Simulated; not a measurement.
A 65-atom cell of Al on the Si site + 1 H in 3C silicon carbide, charge 0, off equilibrium (a step of a relaxation). These are PBE, PAW (plane waves to 420 eV) values and carry that method's errors. 2×2×2 shifted k-points, no spin polarisation. The relaxation began from host sites, with small random moves. Other starts of this defect can end lower.

```
65
Lattice="8.760 0.000 0.000 0.000 0.000 -8.760 0.000 8.760 0.000" Properties=species:S:1:pos:R:3 pbc="T T T"
Al     0.002     0.035     0.049
Si    -0.032     2.155    -2.153
Si     2.239     2.164    -0.023
Si     2.221     0.051    -2.194
C      1.064     3.245    -1.127
C      1.062     1.055    -3.255
C      3.317     1.045    -1.103
C      3.279     3.292    -3.284
Si    -0.008     4.379    -0.003
Si    -0.047     6.540    -2.212
Si     2.168     6.623     0.016
Si     2.194     4.387    -2.194
C      1.060     7.630    -1.129
C      1.099     5.468    -3.283
C      3.280     5.476    -1.087
C      3.278     7.670    -3.287
Si     0.008     0.004    -4.381
Si     0.059     2.182    -6.568
Si     2.183     2.191    -4.386
Si     2.172    -0.034    -6.524
C      1.103     3.287    -5.472
C      1.101     1.060    -7.713
C      3.282     1.087    -5.476
C      3.290     3.282    -7.672
Si     0.004     4.374    -4.375
Si     0.025     6.519    -6.551
Si     2.193     6.577    -4.384
Si     2.195     4.388    -6.568
C      1.098     7.724    -5.486
C      1.048     5.483    -7.629
C      3.294     5.475    -5.476
C      3.242     7.653    -7.625
Si     4.373     0.000    -0.005
Si     4.388     2.194    -2.188
Si     6.510     2.188    -0.001
Si     6.622    -0.027    -2.202
C      5.484     3.286    -1.096
C      5.470     1.099    -3.279
C      7.687     1.058    -1.137
C      7.661     3.283    -3.277
Si     4.372     4.383     0.001
Si     4.382     6.574    -2.198
Si     6.598     6.623     0.004
Si     6.564     4.376    -2.195
C      5.447     7.641    -1.142
C      5.469     5.479    -3.290
C      7.678     5.447    -1.043
C      7.688     7.610    -3.289
Si     4.380    -0.009    -4.380
Si     4.371     2.189    -6.568
Si     6.562     2.191    -4.376
Si     6.615     0.040    -6.563
C      5.473     3.293    -5.478
C      5.465     1.038    -7.682
C      7.616     1.125    -5.458
C      7.630     3.268    -7.711
Si     4.375     4.375    -4.385
Si     4.372     6.570    -6.573
Si     6.562     6.572    -4.377
Si     6.571     4.371    -6.570
C      5.469     7.666    -5.468
C      5.477     5.483    -7.662
C      7.660     5.472    -5.468
C      7.638     7.680    -7.716
H     -0.837     0.883     0.905
```

Question: Which atoms (counted from 1) feel the largest forces, and how much energy is released by the end of this relaxation?

Answer: 
| atom | Fx | Fy | Fz | size (eV/Å) |
|---|---|---|---|---|
| Al1 | 2.39 | -3.98 | -4.73 | 6.63 |
| C22 | 2.26 | 2.56 | 3.21 | 4.69 |
| C64 | -0.54 | -0.91 | 3.42 | 3.58 |
| C39 | -2.38 | 1.74 | 0.16 | 2.95 |
| Si4 | -1.36 | -2.12 | 0.16 | 2.52 |
Relaxation lowers the energy by 4.53 eV.
